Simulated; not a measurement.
System: interstitial Li in cubic BaZrO3 (charge state +1). Method: PBE, PAW (plane waves to 420 eV).

Settings: 60 host sites, the relaxed PBE lattice, the Γ point alone, smearing 0.01 eV, spin-restricted, no image-charge correction. Static, classical nuclei. Spin-orbit coupling is left out. BaZrO3 is found cubic down to low temperatures, but its octahedra tilt easily, so the defect can set off distortions of the whole cell. The charge state is imposed; whether it is stable for some Fermi level was not computed. Sites that were not tried may lie lower.

Barriers: single points on a 2×2×2 k-point mesh shifted by half a step at the bands' geometries (they differ from the bands' own by up to 0.14 eV, and are uncertain by about as much).

The step: several atoms move together, Li the farthest. Atoms about the jump, Cartesian Å from the middle of the jump, before and after:

| atom | x0 | y0 | z0 | x1 | y1 | z1 |
|---|---|---|---|---|---|---|
| Li1 | 1.11 | 0.01 | 1.09 | -1.11 | -0.01 | -1.09 |
| O2 | -0.84 | 0.02 | 1.07 | -1.21 | -0.01 | 0.86 |
| O3 | 1.03 | 1.96 | 0.93 | 1.02 | 1.97 | 1.03 |
| O4 | -1.15 | 2.12 | -1.05 | -1.06 | 1.97 | -1.05 |
| Ba5 | 0.84 | 0.09 | -1.35 | 1.36 | 0.08 | -0.89 |
| Zr6 | -1.18 | 2.17 | 1.19 | -1.05 | 2.19 | 1.17 |
| O7 | 1.03 | -1.97 | 0.90 | 1.01 | -2.21 | 1.01 |
| O8 | -1.15 | -2.11 | -1.05 | -1.05 | -1.97 | -1.06 |
| Zr9 | -1.19 | -2.03 | 1.20 | -1.06 | -2.03 | 1.18 |
| Ba10 | -3.38 | 0.09 | -0.93 | -3.54 | 0.09 | -0.87 |
| Ba11 | 0.88 | 0.07 | 3.62 | 1.05 | 0.11 | 3.33 |
| O12 | 3.10 | 0.02 | 1.02 | 3.10 | -0.02 | 1.03 |
| O13 | -3.21 | 2.01 | 1.01 | -3.25 | 2.01 | 1.01 |
| O14 | -1.11 | 2.11 | 3.20 | -1.12 | 2.10 | 3.16 |
| Zr15 | -1.25 | 2.24 | -3.05 | -1.03 | 2.19 | -3.05 |
| O16 | -1.05 | 0.02 | -3.21 | -1.37 | 0.02 | -3.03 |
| Zr17 | 3.03 | 2.20 | 1.20 | 3.16 | 2.26 | 1.24 |

Problem. Where do these atoms stand at the saddle point, and how high is it?

Solution. 
```json
[
 {"atom": "Li1", "x": "-0.25", "y": "0.31", "z": "0.25"},
 {"atom": "O2", "x": "-1.55", "y": "-0.01", "z": "1.34"},
 {"atom": "O3", "x": "0.86", "y": "1.71", "z": "1.04"},
 {"atom": "O4", "x": "-1.03", "y": "1.75", "z": "-0.97"},
 {"atom": "Ba5", "x": "1.50", "y": "0.00", "z": "-1.29"},
 {"atom": "Zr6", "x": "-1.19", "y": "2.36", "z": "1.24"},
 {"atom": "O7", "x": "0.89", "y": "-1.80", "z": "0.87"},
 {"atom": "O8", "x": "-1.18", "y": "-1.79", "z": "-1.03"},
 {"atom": "Zr9", "x": "-1.14", "y": "-2.04", "z": "1.24"},
 {"atom": "Ba10", "x": "-3.20", "y": "0.11", "z": "-0.88"},
 {"atom": "Ba11", "x": "0.99", "y": "0.11", "z": "3.32"},
 {"atom": "O12", "x": "3.20", "y": "0.01", "z": "0.87"},
 {"atom": "O13", "x": "-3.29", "y": "2.25", "z": "1.01"},
 {"atom": "O14", "x": "-1.14", "y": "2.35", "z": "3.20"},
 {"atom": "Zr15", "x": "-1.00", "y": "2.16", "z": "-2.96"},
 {"atom": "O16", "x": "-1.17", "y": "0.01", "z": "-3.43"},
 {"atom": "Zr17", "x": "3.05", "y": "2.22", "z": "1.17"}
]
```
It lies 0.86 eV above the start and 0.69 eV above the end. The saddle point's order was not checked.
